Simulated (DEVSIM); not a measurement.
System: CdTe n-p junction from an implanted or diffused profile, at 300 K.

```csv
layer (left to right),material,thickness (μm),Na (cm⁻³),τn (s),τp (s)
1,CdTe,46.0,5.8e14,3.3e-8,3.3e-8
```

Added donor profile: 6.6e16 cm⁻³ × exp(−(x − 0 μm)²/(2·(0.18 μm)²)). Left contact: ohmic. Right contact: ohmic. Voltage is applied to the left contact. Recombination: SRH at mid-gap, radiative, Auger. Mobility is μmin + (μ − μmin)/(1 + (N/Nref)^α).

This is a model device: material constants are rounded textbook-type values typed into the input, and sizes, dopings and lifetimes were drawn at random. Values at 300 K.

```csv
parameter,CdTe
gap (eV),1.5
affinity (eV),4.28
permittivity,10.2
Nc (cm⁻³),8e17
Nv (cm⁻³),1.8e19
μn (cm²/Vs),1000
μp (cm²/Vs),80
"μn,min",100
"μp,min",10
"Nref,n",1e17
"Nref,p",1e17
αn,0.6
αp,0.6
B (cm³/s),1e-10
Cn (cm⁶/s),1e-30
Cp (cm⁶/s),1e-30
```

DEVSIM, 1D drift-diffusion, Boltzmann statistics, complete ionisation; no tunnelling, impact ionisation, image-force lowering or self-heating.

Problem. Give the small-signal capacitance in reverse bias (quasi-static).

Solution. 
```json
[
 {"V (V)": "0.04", "C (nF/cm²)": "5.92"},
 {"V (V)": "0.1", "C (nF/cm²)": "5.77"},
 {"V (V)": "0.2", "C (nF/cm²)": "5.54"},
 {"V (V)": "0.3", "C (nF/cm²)": "5.34"},
 {"V (V)": "0.4", "C (nF/cm²)": "5.16"},
 {"V (V)": "0.6", "C (nF/cm²)": "4.84"},
 {"V (V)": "0.8", "C (nF/cm²)": "4.58"},
 {"V (V)": "1", "C (nF/cm²)": "4.36"},
 {"V (V)": "1.3", "C (nF/cm²)": "4.08"},
 {"V (V)": "1.6", "C (nF/cm²)": "3.85"},
 {"V (V)": "2", "C (nF/cm²)": "3.59"}
]
```
